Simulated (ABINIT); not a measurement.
Worked example: self-consistent single point of a defect of Pd (1 atoms in the cell) in ABINIT.

Level of theory: PBE, PAW (JTH v2.0 PBE PAW) (plane waves; ABINIT).

The change in words: 2 x 1 x 1 supercell, one Pd atom taken out, nothing relaxed; ngkpt: 8 8 8 → 4 8 8. Reference geometry:
```yaml
crystal:
  lattice:
    - [0.00000, 1.95084, 1.95084]
    - [1.95084, 0.00000, 1.95084]
    - [1.95084, 1.95084, 0.00000]
  atoms:
    - { symbol: Pd, position: [0.00000, 0.00000, 0.00000] }
```

Reference input (self-consistent single point, DFT, PBE, plane waves, PAW (JTH v2.0 PBE PAW)): pseudos = [Pd.GGA_PBE-JTH.xml]; ecut = 48 Ry; pawecutdg = 96 Ry; pawxcdev = 0; ixc = 11; occopt = 3; tsmear = 0.00367493 Ha; ngkpt = 8 8 8; nshiftk = 1; shiftk = 0 0 0; potentials = JTH v2.0 PBE PAW; nband = 14. This run's input differs from it in these lines:

```diff
@@ -3,5 +3,5 @@
 pseudos "Pd.GGA_PBE-JTH.xml"
-acell 2.7588973150 2.7588973150 2.7588973150 Angstrom
+acell 5.5177946299 2.7588973150 2.7588973150 Angstrom
 rprim
-        -0.0000000000    0.7071067812    0.7071067812
+         0.0000000000    0.7071067812    0.7071067812
          0.7071067812    0.0000000000    0.7071067812
@@ -13,3 +13,3 @@
 xcart
-         0.0000000000    0.0000000000    0.0000000000
+         0.0000000000    1.9508350000    1.9508350000
       Angstrom
@@ -23,3 +23,3 @@
 kptopt 1
-ngkpt 8 8 8
+ngkpt 4 8 8
 nshiftk 1
```

Log, with long lists cut:

```
--- !BeginCycle
solver: {iscf: 17, nstep: 60, nline: 4, wfoptalg: 10, }
tolerances: {tolvrs: 1.00E-10, }
...

     iter   Etot(hartree)      deltaE(h)  residm     nres2
 ETOT  1  -123.61210231148    -1.236E+02 7.553E+01 1.604E+02
 ETOT  2  -129.15231157893    -5.540E+00 6.110E-02 1.814E+02
 ETOT  3  -128.84624476210     3.061E-01 1.277E-01 4.906E+01
 ETOT  4  -128.79937638703     4.687E-02 7.525E-02 8.911E+00
 ETOT  5  -128.80744422127    -8.068E-03 1.262E-02 1.212E+01
   [... 14 lines left out ...]
 ETOT 20  -128.78082060300     4.627E-10 1.800E-04 1.352E-07
 ETOT 21  -128.78082060320    -2.027E-10 2.898E-04 2.264E-08
 ETOT 22  -128.78082060325    -5.198E-11 1.563E-04 2.235E-09
 ETOT 23  -128.78082060326    -5.343E-12 2.413E-04 3.762E-11
 At SCF step   23       nres2   =  3.76E-11 < tolvrs=  1.00E-10 =>converged.

 Cartesian components of stress tensor (hartree/bohr^3)
  sigma(1 1)=  2.42274425E-04  sigma(3 2)= -8.99685890E-05
  sigma(2 2)=  2.42274425E-04  sigma(3 1)=  8.99685892E-05
  sigma(3 3)=  2.42274425E-04  sigma(2 1)=  8.99685892E-05

 ----iterations are completed or convergence reached----

 reduced coordinates (array xred) for    1 atoms
       0.499999999991      0.000000000000      0.000000000000
 cartesian forces (eV/Angstrom) at end:
    1     -0.00000000000000    -0.00000000000000    -0.00000000000000
 frms,max,avg= 0.0000000E+00 0.0000000E+00   0.000E+00  0.000E+00  0.000E+00 e/A
 length scales= 10.427120708018  5.213560354104  5.213560354104 bohr
              =  5.517794629900  2.758897315000  2.758897315000 angstroms
   [... lines left out ...]
 Fermi (or HOMO) energy (eV) =   2.71642   Average Vxc (eV)=  -8.43676
   [... lines left out ...]
'-kT*entropy'       : -3.13349640655452E-03
total_energy        : -1.28780821626037E+02
total_energy_eV     : -3.50430437107228E+03
...

-Cartesian components of stress tensor (GPa)         [Pressure= -7.1280E+00 GPa]
- sigma(1 1)=  7.12795847E+00  sigma(3 2)= -2.64696683E+00
- sigma(2 2)=  7.12795848E+00  sigma(3 1)=  2.64696683E+00
- sigma(3 3)=  7.12795848E+00  sigma(2 1)=  2.64696683E+00

 Calculation completed.
```

The run converged in 23 iterations. Against the reference run the free energy rises by 1.07 eV/atom. Half of all Pd sites are empty in this cell, so it is a hypothetical ordered vacancy lattice, and the rise is not the formation energy of an isolated vacancy.

The starting cell has typed, rounded lattice constants, without a prior relaxation at this level. Its lattice was rescaled by up to half a per cent. Spin polarisation is off.

Cost on one core of a shared machine: roughly 50 s.
